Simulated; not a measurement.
Base system: HgTe (space group P3_121, No. 152; a = 4.748 Å, c = 10.405 Å; a cell from a computed database, its experimental status unchecked; made of chains).

All numbers come from PBE (PAW, no SOC), earlier PAW set.

Before the change:

```
Property                               Result
----------------------------  ---------------
Gap between the host's bands          0.65 eV
Gap character                 indirect, A → Γ
```

Now apply this change: 1.02 electrons added to each cell, a density of 5.0×10^21 cm⁻³, with a uniform compensating background at fixed cell and a 300 K Fermi–Dirac width.

Problem. What happens to the gap between the host's bands and gap character?

Solution. The gap between the host's bands falls by 0.527 eV to 0.13 eV; the gap character changes from indirect, A → Γ to indirect, K–Γ (64 % along) → M.

Carriers are added with a uniform compensating background; total energy and stress of such cells depend on the potential's zero and are not compared; many-body gap narrowing is missing at this level. With Hg and Te present, leaving out spin-orbit coupling can change the band edges. Whether these cells are dynamically stable was not tested. No dispersion term is included, though the crystal is made of layers, chains or molecules, so its spacings can come out too wide. This is not the structure that HgTe has at room temperature and ambient pressure.
